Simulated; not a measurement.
# KF, response to strain

The reference is KF in the rock salt structure (space group Fm-3m, No. 225; a = 5.421 Å). Axes: x, y, z lie along the cube axes.

Strains are applied to the cell and any free atomic positions relax.

The values are results of plane-wave PAW DFT at the PBE level (unnamed code 420 eV), no SOC, not measurements.

Notes on the quantities. energy relative to the base: free energy F.

```json
[
 {"change": "base", "band gap": "5.96 eV", "energy relative to the base": "0 meV/atom", "volume per atom": "19.91 Å³"},
 {"change": "tensor shear ε_xy = +0.29 %", "band gap": "5.96 eV", "energy relative to the base": "0.0 meV/atom", "volume per atom": "19.91 Å³"},
 {"change": "tensor shear ε_xy = +1.71 %", "band gap": "5.94 eV", "energy relative to the base": "+1.0 meV/atom", "volume per atom": "19.90 Å³"},
 {"change": "tensor shear ε_xy = +0.86 %", "band gap": "5.95 eV", "energy relative to the base": "+0.2 meV/atom", "volume per atom": "19.91 Å³"},
 {"change": "tensor shear ε_xy = +1.43 %", "band gap": "5.94 eV", "energy relative to the base": "+0.7 meV/atom", "volume per atom": "19.91 Å³"},
 {"change": "tensor shear ε_xy = +1.14 %", "band gap": "5.95 eV", "energy relative to the base": "+0.4 meV/atom", "volume per atom": "19.91 Å³"},
 {"change": "tensor shear ε_xy = +0.57 %", "band gap": "5.95 eV", "energy relative to the base": "+0.1 meV/atom", "volume per atom": "19.91 Å³"},
 {"change": "tensor shear ε_xy = +2.00 %", "band gap": "5.94 eV", "energy relative to the base": "+1.4 meV/atom", "volume per atom": "19.90 Å³"}
]
```

No phonon test of stability was made.
